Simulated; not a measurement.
**Response to strain in KF**

The reference is KF in the rock salt structure (space group Fm-3m, No. 225; a = 5.421 Å).

Strains are applied to the cell and any free atomic positions relax.

Computed with PBE (plane waves to 420 eV, PAW, spin-orbit coupling left out).

```
isotropic strain (%)  band gap (eV)
--------------------  -------------
-5.94                          6.99
-3                             6.44
-2.09                          6.29
0                              5.96
4.05                              ?
4.79                           5.31
```

Problem. Fit E_g = E₀ + Dε (ε in %) to the rows shown and predict the withheld row.

Solution. Least squares on the printed values gives E₀ = 6.00 eV, D = -155 meV per % of strain (largest residual 0.07 eV); this predicts 5.38 eV, and the run gives 5.40 eV, 0.02 higher.

Stability against distortions was not tested.

The program is a first-principles code.
